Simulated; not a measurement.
Base system: KI in the rock salt structure (space group Fm-3m, No. 225; a = 7.182 Å). Axes: x, y, z lie along the cube axes.

The change: biaxial strain −2.50 %, plane normal [111], relaxed out of plane (Cartesian); in-plane vectors clamped, the third vector and the atoms free.

All numbers come from PBE (plane waves to 420 eV, PAW, spin-orbit coupling left out).

**Question.** Give the band edges at the high-symmetry points of the new zone, measured from its valence-band maximum.

**Answer.** 
```tsv
point	valence edge (eV)	conduction edge (eV)
Γ	0.00	3.85
T	-0.28	5.50
H₂	-0.62	6.33
H₀	-0.62	6.33
L	-0.34	5.44
S₀	-0.47	5.59
S₂	-0.47	5.59
F	-0.34	4.92
```

The gap is 3.85 eV, direct at Γ.

Spin-orbit coupling, missing from the scalar runs, can matter with I. Whether these cells are dynamically stable was not tested. k-point labels follow each cell's own Brillouin zone.

The program is a first-principles code.
